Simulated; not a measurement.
A structure of Ni-slab on ZrN(111), Zr-ended-slab (a run towards one local minimum of the spacing) (the planes next to the gap being Zr below and Ni above; layers strained to one cell; started ferromagnetic) off equilibrium:

```
CELL_PARAMETERS angstrom
      6.41972     0.00000     0.00000
     -3.20986     5.55964     0.00000
      0.00000     0.00000    34.65100
ATOMIC_POSITIONS crystal
  Zr 0.16658 0.33317 0.26254
  Zr 0.16659 0.83342 0.26254
  Zr 0.66667 0.33333 0.26258
  Zr 0.66683 0.83341 0.26254
  N  0.33343 0.16672 0.29852
  N  0.33333 0.66667 0.29850
  N  0.83328 0.16671 0.29852
  N  0.83329 0.66657 0.29852
  Zr 0.00000 0.00000 0.33531
  Zr 0.99999 0.49997 0.33538
  Zr 0.49998 0.00001 0.33538
  Zr 0.50003 0.50002 0.33538
  N  0.16666 0.33312 0.37589
  N  0.16646 0.83334 0.37589
  N  0.66667 0.33333 0.37595
  N  0.66688 0.83354 0.37589
  Zr 0.33300 0.16638 0.41703
  Zr 0.33333 0.66667 0.41688
  Zr 0.83362 0.16662 0.41703
  Zr 0.83338 0.66700 0.41703
  N  0.00000 0.00000 0.45549
  N  0.00107 0.50072 0.45506
  N  0.49964 0.99892 0.45506
  N  0.49928 0.50036 0.45506
  Zr 0.16648 0.33464 0.49428
  Zr 0.16816 0.83352 0.49428
  Zr 0.66667 0.33333 0.49305
  Zr 0.66535 0.83184 0.49428
  Ni 0.23848 0.04875 0.56206
  Ni 0.38244 0.47728 0.56207
  Ni 0.52272 0.90516 0.56207
  Ni 0.66667 0.33333 0.56370
  Ni 0.81027 0.76152 0.56206
  Ni 0.95125 0.18973 0.56206
  Ni 0.09484 0.61756 0.56207
  Ni 0.04792 0.80955 0.62129
  Ni 0.19045 0.23838 0.62129
  Ni 0.33333 0.66667 0.62127
  Ni 0.47559 0.09485 0.62158
  Ni 0.61926 0.52441 0.62158
  Ni 0.76162 0.95208 0.62129
  Ni 0.90515 0.38074 0.62158
  Ni 0.00000 0.00000 0.68005
  Ni 0.14286 0.42857 0.68012
  Ni 0.28572 0.85714 0.68012
  Ni 0.42857 0.28571 0.68014
  Ni 0.57143 0.71429 0.68012
  Ni 0.71429 0.14286 0.68014
  Ni 0.85714 0.57143 0.68014
  Ni 0.23809 0.04762 0.73847
  Ni 0.38095 0.47619 0.73848
  Ni 0.52381 0.90476 0.73848
  Ni 0.66667 0.33333 0.73850
  Ni 0.80952 0.76191 0.73847
  Ni 0.95238 0.19048 0.73847
  Ni 0.09524 0.61905 0.73848
```
Starting moments (μB, in the order of the record's atoms Zr Zr Zr Zr N N N N Zr Zr Zr Zr N N N N Zr Zr Zr Zr N N N N Zr Zr Zr Zr Ni Ni Ni Ni Ni Ni Ni Ni Ni Ni Ni Ni Ni Ni Ni Ni Ni Ni Ni Ni Ni Ni Ni Ni Ni Ni Ni Ni): 0.0 0.0 0.0 0.0 0.0 0.0 0.0 0.0 0.0 0.0 0.0 0.0 0.0 0.0 0.0 0.0 0.0 0.0 0.0 0.0 0.0 0.0 0.0 0.0 0.0 0.0 0.0 0.0 0.7 0.7 0.7 0.7 0.7 0.7 0.7 0.7 0.7 0.7 0.7 0.7 0.7 0.7 0.7 0.7 0.7 0.7 0.7 0.7 0.7 0.7 0.7 0.7 0.7 0.7 0.7 0.7.

Computed with PBE+D3(BJ) (plane waves to 420 eV, PAW). Spin–orbit coupling is left out. Its k-point mesh 6×6×1, Fermi–Dirac width 0.05 eV. A dipole correction is on.

Q: What forces act on the atoms (eV/Å, in the order given)?

A: 
```tsv
atom	Fx	Fy	Fz
Zr1	0.001	0.011	-0.328
Zr2	0.009	-0.007	-0.328
Zr3	0.000	0.000	-0.334
Zr4	-0.010	-0.005	-0.328
N5	0.002	0.001	0.108
N6	0.000	0.000	0.106
N7	-0.002	0.001	0.108
N8	0.000	-0.002	0.108
Zr9	0.000	0.000	0.989
Zr10	-0.005	0.002	0.972
Zr11	0.004	0.003	0.972
Zr12	0.001	-0.005	0.972
N13	-0.001	0.002	0.203
N14	0.002	0.000	0.203
N15	0.000	0.000	0.200
N16	-0.001	-0.002	0.203
Zr17	0.002	0.014	-0.009
Zr18	0.000	0.000	0.077
Zr19	-0.013	-0.005	-0.009
Zr20	0.011	-0.009	-0.009
N21	0.000	0.000	-0.086
N22	-0.052	-0.047	-0.065
N23	-0.015	0.069	-0.065
N24	0.067	-0.022	-0.065
Zr25	-0.014	-0.074	-0.254
Zr26	-0.057	0.049	-0.254
Zr27	0.000	0.000	0.016
Zr28	0.071	0.025	-0.254
Ni29	-0.002	0.292	-0.559
Ni30	0.246	0.235	-0.544
Ni31	-0.326	0.095	-0.544
Ni32	0.000	0.000	0.454
Ni33	0.254	-0.144	-0.559
Ni34	-0.251	-0.148	-0.559
Ni35	0.080	-0.330	-0.544
Ni36	0.043	0.030	0.046
Ni37	-0.048	0.022	0.046
Ni38	0.000	0.000	-0.026
Ni39	-0.034	0.009	0.099
Ni40	0.025	0.025	0.099
Ni41	0.005	-0.053	0.046
Ni42	0.009	-0.034	0.099
Ni43	0.000	0.000	-0.063
Ni44	0.015	-0.005	-0.042
Ni45	-0.012	-0.011	-0.042
Ni46	-0.008	0.003	-0.038
Ni47	-0.003	0.016	-0.042
Ni48	0.001	-0.009	-0.038
Ni49	0.007	0.005	-0.038
Ni50	-0.005	-0.002	-0.013
Ni51	-0.006	0.000	-0.017
Ni52	0.003	-0.005	-0.017
Ni53	0.000	0.000	-0.009
Ni54	0.001	0.006	-0.013
Ni55	0.005	-0.003	-0.013
Ni56	0.003	0.005	-0.017
```
